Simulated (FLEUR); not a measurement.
# Worked example: self-consistent single point of AgCl (I4mm, 2 atoms in the cell) in FLEUR

Computed with PBE, all-electron FLAPW (FLEUR), scalar-relativistic valence in FLEUR.

The input file:

Input of the input generator:

```
AgCl FLAPW
&input film=f /
0.0000000000 0.7071067812 0.7071067812
0.7071067812 0.0000000000 0.7071067812
0.7071067812 0.7071067812 -0.0000000000
7.3790411642
1.0 1.0 1.0

2
47 0.0090540000 0.0090540000 -0.0090540000
17 0.5000000000 0.5000000000 0.5000000000

&comp jspins=1 /
&kpt div1=4 div2=4 div3=4 gamma=t /
&end /
```

```xml
<?xml version="1.0" encoding="UTF-8" standalone="no"?>
<fleurInput fleurInputVersion="0.39">
   <comment>
      AgCl FLAPW                                                                                          
   </comment>
   <calculationSetup>
      <cutoffs Kmax="4.3" Gmax="12.9" GmaxXC="12.9" numbands="0"/>
      <scfLoop itmax="80" minDistance="0.00001" maxIterBroyd="99" imix="Anderson" alpha="0.05" precondParam="0.0" spinf="2.0"/>
      <coreElectrons ctail="T" frcor="F" kcrel="0" coretail_lmax="0"/>
      <xcFunctional name="pbe" relativisticCorrections="F"/>
      <magnetism jspins="1"/>
      <soc l_soc="F" theta="0.0" phi="0.0" spav="F"/>
      <expertModes spex="0" secvar="F"/>
      <geometryOptimization l_f="T" forcealpha="1.0" forcemix="BFGS" epsdisp="0.00001" epsforce="0.00001"/>
      <ldaU l_linMix="F" mixParam="0.05" spinf="1.0"/>
   </calculationSetup>
   <cell>
      <bzIntegration valenceElectrons="24.0" mode="hist" fermiSmearingEnergy="0.00073499">
         <kPointListSelection listName="default-1"/>
         <!-- k-points included here -->
         <xi:include xmlns:xi="http://www.w3.org/2001/XInclude" href="kpts.xml"> </xi:include>
      </bzIntegration>
      <!-- symmetry operations included here -->
      <xi:include xmlns:xi="http://www.w3.org/2001/XInclude" href="sym.xml"> </xi:include>
      <bulkLattice scale="1.0">
         <bravaisMatrix>
            <row-1>    0.0000000000000000     5.2177700459597629     5.2177700459597629</row-1>
            <row-2>    5.2177700459597629     0.0000000000000000     5.2177700459597629</row-2>
            <row-3>    5.2177700459597629     5.2177700459597629     0.0000000000000000</row-3>
         </bravaisMatrix>
      </bulkLattice>
   </cell>
   <atomSpecies>
      <species name="Silver (Ag)" element="Ag" atomicNumber="47">
         <mtSphere radius="2.68" gridPoints="925" logIncrement="0.014"/>
         <atomicCutoffs lmax="10" lnonsphr="8"/>
         <electronConfig flipSpins="F">
            <coreConfig>(1s1/2) (2s1/2) (2p1/2) (2p3/2) (3s1/2) (3p1/2) (3p3/2) (4s1/2) (3d3/2) (3d5/2)</coreConfig>
            <valenceConfig>(4p1/2) (4p3/2) (5s1/2) (4d3/2) (4d5/2)</valenceConfig>
            <stateOccupation state="(5s1/2)" spinUp="0.5" spinDown="0.5"/>
         </electronConfig>
         <energyParameters s="5" p="5" d="4" f="4"/>
         <lo type="SCLO" l="1" n="4" eDeriv="0"/>
      </species>
      <species name="Chlorine (Cl)" element="Cl" atomicNumber="17">
         <mtSphere radius="1.89" gridPoints="651" logIncrement="0.018"/>
         <atomicCutoffs lmax="8" lnonsphr="6"/>
         <electronConfig flipSpins="F">
            <coreConfig>(1s1/2) (2s1/2) (2p1/2) (2p3/2)</coreConfig>
            <valenceConfig>(3s1/2) (3p1/2) (3p3/2)</valenceConfig>
            <stateOccupation state="(3p1/2)" spinUp="0.8333333333333" spinDown="0.8333333333333"/>
            <stateOccupation state="(3p3/2)" spinUp="1.6666666666667" spinDown="1.6666666666667"/>
         </electronConfig>
         <energyParameters s="3" p="3" d="3" f="4"/>
      </species>
   </atomSpecies>
   <atomGroups>
      <atomGroup species="Silver (Ag)">
         <relPos label="                   1">.0090540000 .0090540000 -.0090540000</relPos>
         <force calculate="T" relaxXYZ="TTT"/>
      </atomGroup>
      <atomGroup species="Chlorine (Cl)">
         <relPos label="                   2">1.000/2.000 1.000/2.000 1.000/2.000</relPos>
         <force calculate="T" relaxXYZ="TTT"/>
      </atomGroup>
   </atomGroups>
   <output dos="F" band="F" slice="F">
      <checks vchk="F" cdinf="F"/>
      <bandDOS minEnergy="-.5*Htr" maxEnergy="0.5*Htr" sigma="0.015" storeEVData="T"/>
      <vacuumDOS vacdos="F" integ="F" star="F" nstars="0" locx1="0.0" locy1="0.0" locx2="0.0" locy2="0.0" nstm="0" tworkf="0.0"/>
      <unfoldingBand unfoldBand="F" supercellX="1" supercellY="1" supercellZ="1"/>
      <plotting iplot="0" polar="F">
         <plot TwoD="T" vec1="  1.0  0.0  0.0" vec2="  0.0  1.0  0.0" vec3="  0.0  0.0  1.0" zero="  0.0  0.0  0.0" file="plot"/>
      </plotting>
      <chargeDensitySlicing numkpt="0" minEigenval="0.0" maxEigenval="0.0" nnne="0" pallst="F"/>
      <specialOutput eonly="F"/>
      <magneticCircularDichroism mcd="F" energyLo="-10.0" energyUp="0.0"/>
   </output>
  <!-- We include the file relax.xml here to enable relaxations (see documentation) -->
  <xi:include xmlns:xi="http://www.w3.org/2001/XInclude" href="relax.xml"> <xi:fallback/> </xi:include>
</fleurInput>
```

Output (repeated stretches shortened):

```
      Welcome to FLEUR        (www.flapw.de)
      MaX-Release 8.1          (www.max-centre.eu)

 ========== k-point set info ==========
 Selected k-point list: default-1
 k-point list type: mesh
 4 x 4 x 4
 Number of k points: 13

 ------------Calculation Setup---------------------------
 Number of basis functions:          398
 Iteration:     1   Distance:       5.17841197 me/bohr^3
 Iteration:     2   Distance:       4.58297286 me/bohr^3
 Iteration:     3   Distance:       2.52866934 me/bohr^3
 Iteration:     4   Distance:       1.32011351 me/bohr^3
 Iteration:     5   Distance:       0.99008304 me/bohr^3
 Iteration:     6   Distance:       0.21409663 me/bohr^3
   [... 5 lines left out ...]
 Iteration:    12   Distance:       0.00090982 me/bohr^3
 Iteration:    13   Distance:       0.00014888 me/bohr^3
 Iteration:    14   Distance:       0.00002767 me/bohr^3
 Iteration:    15   Distance:       0.00002380 me/bohr^3
 Iteration:    16   Distance:       0.00000634 me/bohr^3
 Reset of history

 Run finished successfully
 Stop message:
   Structural relaxation: new displacements generated

[file out, last iteration]
             iter=     17
          p o t e n t i a l   g e n e r a t o r
[...]
          integral of pseudo charge density inside the slab=        0.000000   0.000000
     coulomb potential in the interstitial region:
          density-coulomb potential integrals
          total density-coulomb potenti    -9239.4386988809
          density-effective potential integrals for spin  1
          total density-effective poten   -9.4709545949E+03
          charge density-energy density integrals
          total charge density-energy d   -1.7772245207E+02
 Updated energy parameters for spin:           1
  Atom    1 5s branch from -3.14 to  1.13 htr. ; e_l =  0.1575
  Atom    1 5p branch from -1.79 to  1.72 htr. ; e_l =  0.3134
  Atom    1 4d branch from-12.81 to  0.17 htr. ; e_l =  0.0830
  Atom    1 4f branch from -9.99 to  2.06 htr. ; e_l =  0.6250
  Atom    1 4p branch from-20.12 to -1.79 htr. ; e_l(l -1.8030
  Atom    2 3s branch from -8.88 to  0.49 htr. ; e_l = -0.4418
  Atom    2 3p branch from -6.63 to  1.14 htr. ; e_l = -0.0857
  Atom    2 3d branch from -9.99 to  1.91 htr. ; e_l =  0.1892
  Atom    2 4f branch from -9.99 to  4.92 htr. ; e_l =  0.3583
[...]
 fermi energy and band-weighting factors:
at   0.00000   0.00000   0.00000   k-weight:    0.015625
   19 eigenvalues :
   -1.797831   -1.797813   -1.797813   -0.398305    0.065080    0.066895    0.066895    0.069009
    0.070544    0.076499    0.076499    0.079786    0.195446    0.558772    0.558796    0.558796
    0.616778    0.651902    0.655256
   [... 2 blocks of this kind left out ...]

[...]
FERMIE:
          first approx. to ef    (T=0)  :   0.160908 htr   (energy of the highest occ. eigenvalue)
          number of occ. states  (T=0)  :        156
          first approx. to seigv (T=0)  : -10.509091 htr
          sum of weights of occ. states :  12.000000
          sum of semicore charge        :   0.000000 e
FERHIS:  Fermi-Energy by histogram:
          bandgap                     :   0.034538 htr
          charge neutrality (T=0)     :   0.000000    (zero if the highest occ. eigenvalue is "entirely" occupied)
          no eigenvalues within 8 tkb of ef reverts to the t=0 k method.
          number of occ. states       :       156
          sum of the valence weights  :   12.000000
          entropy         :   0.000000 *kb htr/K =   0.00000 htr/K
          sum of val. single particle energies:       -10.5090912309 htr
 Direct bandgap for spin            1 :   0.11566020890393164       Htr
 at k-point            1  with k-vector    0.0000000000000000        0.0000000000000000        0.0000000000000000
          valence density: spin= 1
[...]
     l-like charge
     atom     s        p        d        f        total
 -->  1    0.23198  6.17982  9.49226  0.02860   15.94112
 -->  2    1.49135  3.14335  0.02196  0.00162    4.65858
          total charge for spin  1=   24.000000
          interst. charge =       3.400306
          mt charge=             15.941118    4.658576
          total charge  =   24.000000
          z= 47.     r(1)=  0.645805E-05     dx= 0.014000     m.t.index= 925
               n    l     j    energy       weight
               1.   0.   0.5 -929.9926      2.0000
               2.   0.   0.5 -136.5951      2.0000
               2.   1.   0.5 -126.9091      2.0000
   [... 7 lines left out ...]
          atom type    1  (spin 1)
          kinetic energy=  0.540141348693E+04     sum of the eigenvalues= -0.317363085090E+04
          0.00029443  electrons lost from core.
          z= 17.     r(1)=  0.156753E-04     dx= 0.018000     m.t.index= 651
               n    l     j    energy       weight
               1.   0.   0.5 -100.6899      2.0000
               2.   0.   0.5   -8.8785      2.0000
               2.   1.   0.5   -6.6756      2.0000
               2.   1.   1.5   -6.6133      4.0000
          atom type    2  (spin 1)
          kinetic energy=  0.444759900154E+03     sum of the eigenvalues= -0.258940983835E+03
          0.00015372  electrons lost from core.
          total charge for spin  1=   64.000000
          interst. charge =       3.400753
          mt charge=             45.940824   14.658423
          total charge  =   64.000000
          zc=    64.000000     qfix=    1.000000
     t o t a l  e n e r g y
          sum of eigenvalues =             -3443.0809259644
          density-coulomb potential int    -9239.4386988809
          density-effective potential i    -9470.9545949500
          charge density-ex.-corr.energ     -177.7224520719
          el.-nucl. inter. diff. m.t.       6440.2448318840
          Madelung term for atom type:       -15.2092589486
          el.-nucl. inter. diff. m.t.        542.5851937435
          Madelung term for atom type:       -11.2310519803
 ---->    total energy=                    -5778.8384690832 htr
 ---->    (input%tkb*entropy) TS=              0.0000000000 htr
 ---->    free energy=                     -5778.8384690832 htr
      extrapolation for T->0
 ---->    total electron energy=           -5778.8384690832 htr
 ***** TOTAL FORCES ON ATOMS *****
 TOTAL FORCE FOR ATOM TYPE=  1  X=  0.000   Y=  0.000   Z=  0.094
                       FX_TOT= 0.000000 FY_TOT= 0.000000 FZ_TOT=-0.001238
 TOTAL FORCE FOR ATOM TYPE=  2  X=  5.218   Y=  5.218   Z=  5.218
                       FX_TOT= 0.000000 FY_TOT= 0.000000 FZ_TOT= 0.001233
```

The run converged in 16 iterations. FLEUR gives forces in its relaxation mode, with a further iteration, so its stop message speaks of a relaxation.

The starting cell has typed, rounded lattice constants, without a prior relaxation at this level. Its lattice was rescaled by up to half a per cent. One atom was moved a little off its site on purpose. Values depend on the basis (sphere radii, cutoffs, local orbitals), which need not be converged.

These are the values that this program gave, and no reference: the default basis lacks the next d shell.
